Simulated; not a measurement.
Consider NiGe (space group Pnma, No. 62; a = 5.407 Å, b = 3.473 Å, c = 5.847 Å; non-magnetic). Axes: x, y, z lie along a, b, c of the conventional cell.

Method: Kohn–Sham DFT with the PBE functional, run with PAW and 420 eV plane waves, no spin-orbit coupling.

One thing is altered: the symmetric strain tensor [-0.0326 0.0102 -0.0069; 0.0102 -0.0052 0.0151; -0.0069 0.0151 -0.0072], atoms relaxed at fixed cell.

**Question.** Predict the new energy relative to the base and largest internal atomic displacement.

**Answer.** The energy goes up by 21 meV/atom; the largest internal atomic displacement amounts to 0.026 Å.

Without a gap, meshes like the base's 9×13×8 leave anisotropic stresses uncertain by several tenths of a GPa, and small strain energies with them. Whether these cells are dynamically stable was not tested. Seeded moments were not kept for the base. All final runs are without spin polarisation.
